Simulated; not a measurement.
Habitual settings against a tight run: SiO2 (P3_221, 9 atoms in the cell)

Self-consistent single point.

```xyz
9
Lattice="4.9883 0.0000 0.0000 -2.4942 4.3200 0.0000 0.0000 0.0000 5.5109" Properties=species:S:1:pos:R:3 pbc="T T T"
Si    -1.1693     2.0252     1.8370
Si     1.3249     2.2948     0.0000
Si     2.3385     0.0000     3.6740
O     -1.1033     3.1598     3.0190
O      0.3093     1.7846     1.1820
O      0.7940     3.6956     4.8560
O      3.2882     0.6244     2.4919
O      1.3908     1.1602     4.3289
O      2.8035     2.5354     0.6550
```

Level of theory: PBEsol, default PAW files made with PBE (plane waves).

Base settings: basis.ecutwfc = 30.9 Ry; kpoints.mp_grid.grid = 4 4 3; hamiltonian.xc = pbesol; hamiltonian.pseudopotentials = {kind: paw} (the program's default PAW files); scf.occupations.method = gaussian; scf.occupations.width = 0.0015 Ry.

Tight run (finer mesh or higher cutoff; not a proven limit): basis.ecutwfc: 30.9 Ry → 43.4 Ry; kpoints.mp_grid.grid: 4 4 3 → 6 6 5; scf.convergence.dr2_threshold: default (1e-07 eV) → 1e-09 eV. It gave top of the valence band (on the code's own zero) 2.02 eV; gap on the k-point mesh 5.50 eV; pressure -5.27 GPa; largest force (vector length) 0.282 eV/Å.

Quick runs, as changes from the base:
- A: the base itself
- B: basis.ecutwfc: 30.9 Ry → 24.6 Ry; kpoints.mp_grid.grid: 4 4 3 → 2 2 2
- C: basis.ecutwfc: 30.9 Ry → 18.4 Ry; kpoints.mp_grid.grid: 4 4 3 → 1 1 1; scf.occupations.method: gaussian → fermi_dirac; scf.occupations.width: 0.0015 Ry → 0.01 Ry; scf.convergence.dr2_threshold: default (1e-07 eV) → 0.0001 eV

Gaps are read on each run's own mesh, which may miss the band edges.

The count of work is k-points × plane waves × bands × iterations; it is no time. 

Pressures in the table are the program's without its Pulay estimate, at a fixed set of plane waves; the tight run's value above holds the estimate.

The starting cell comes from a database of computed structures (which also holds hypothetical and non-ambient phases and stackings), without a prior relaxation at this level. Its lattice was rescaled by a random factor within 2.5 % of one. In the base run, with a pressure of about -5 GPa the cell is away from its equilibrium volume at this level.

| run | energy less tight (meV/atom) | pressure less tight (GPa) | largest miss in a force vector (eV/Å) | gap on the mesh less tight (eV) | count of work / tight |
|---|---|---|---|---|---|
| A | 4.0 | -0.59 | 0.001 | 0.022 | 0.15 |
| B | 111.5 | -9.78 | 0.015 | 0.011 | 0.048 |
| C | 1262.7 | -64.40 | 0.846 | 0.138 | 0.0078 |

Among the runs at the tight run's level, the energy misses run from 4.0 to 1262.7 meV/atom.

Left out of this page: 1 run of the series unsound by tests on forces, stress, charge or solver warnings; 2 runs of the series outside the window shown, repeating another row's setting, or not comparable.

Keys are those of the program.
